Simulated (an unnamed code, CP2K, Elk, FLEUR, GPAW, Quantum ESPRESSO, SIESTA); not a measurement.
## Code comparison for FeS2 (Pnnm, 6 atoms in the cell)

Self-consistent single point.

```
FeS2
1.0
    4.50572     0.00000     0.00000
    0.00000     5.49421     0.00000
    0.00000     0.00000     3.43884
Fe S
2 4
Direct
  0.50000   0.50000   0.50000
  0.00000   0.00000   0.00000
  0.29959   0.87818   0.50000
  0.70041   0.12182   0.50000
  0.79959   0.62182   0.00000
  0.20041   0.37818   0.00000
```

All programs got the same cell, k-point mesh and kind of occupations (some realise fixed ones as a very narrow smearing) (in the unnamed code's words: kpoints.mp_grid.grid = 4 3 5; scf.occupations.method = fixed); potentials, basis and cutoffs are each program's usual ones.

```
code                                                                                                                                model  pressure (GPa)  largest force (eV/Å)  gap on the mesh (eV)  k-points           cutoff
----------------  -----------------------------------------------------------------------------------------------------------------------  --------------  --------------------  --------------------  --------  ---------------
GPAW                                                                                         PBE, GPAW PAW datasets PBE (gpaw-data 1.0.1)           -5.33                 0.338                 0.915        18           800 eV
Quantum ESPRESSO                                                                          PBE, PSlibrary ultrasoft (PBE) pseudopotentials           -6.04                 0.363                 0.915        18            55 Ry
SIESTA            GGA PBE, numerical atomic orbitals DZP, PseudoDojo PBE standard norm-conserving potentials (rewritten from UPF to PSML)           -5.61                 0.550                 0.838        32      grid 300 Ry
Elk                                        PBE, all-electron FP-LAPW, Elk's shipped species files, APW+lo basis with extra local orbitals               –                     –                 0.915        18         rgkmax 8
FLEUR                                                                        PBE, all-electron FLAPW (FLEUR), scalar-relativistic valence               –                 0.376                 0.908        18  Kmax 4.1 1/bohr
unnamed                                                                                                            PBE, default PAW files           -6.31                 0.377                 0.912        18          default
CP2K                                                              PBE, GPW, DZVP-MOLOPT-SR-GTH basis, GTH-PBE potentials (GTH_POTENTIALS)           -5.91                 0.374                 0.942        31      grid 600 Ry
```

A dash marks a value that a program does not give, or that is left out as unsure.

Gaps are read on the mesh. Another mesh or the band path gives a smaller gap, so these values are not converged in the mesh.

The spread over the programs that give each value: pressure within 0.98 GPa; largest force within 0.212 eV/Å; gap on the mesh within 0.104 eV.

The starting cell comes from a database of computed structures (which also holds hypothetical and non-ambient phases and stackings), without a prior relaxation at this level. Its lattice was rescaled by a random factor within 2.5 % of one. On the unnamed code's run: In the base run, with a pressure of about -6 GPa the cell is away from its equilibrium volume at this level. Another mesh or the band path of this cell gives a smaller gap, so this value is not converged in the mesh.

### Question
Why do the programs differ, and what cannot be compared?

### Answer
Differences of this kind can come from the potentials, where these differ, and from what each basis and cutoff leave unconverged. The valence holds different numbers of electrons (GPAW 40, Quantum ESPRESSO 40, SIESTA 56, FLEUR 56, the unnamed code 56, CP2K 56). The zero of total energies and Fermi levels follows the potentials and each program's conventions, so they are not compared here. SIESTA and CP2K use small atom-centred bases, whose incompleteness enters pressures, forces and empty levels differently from a plane-wave cutoff. Elk and FLEUR treat all electrons, but the usual bases taken here (sphere radii, linearisation, local orbitals, empty states) were not tested for convergence, so the values are no reference for the others. The unnamed code's pressure is given at a fixed set of plane waves, as the other plane-wave codes print theirs; with its correction for the finite basis it is -6.28 GPa. The programs reduce the same mesh by symmetry to different extents, which changes the work and not the result.

Left out of this page: ABINIT (with a known weakness of the program).

Keys are those of the unnamed code.
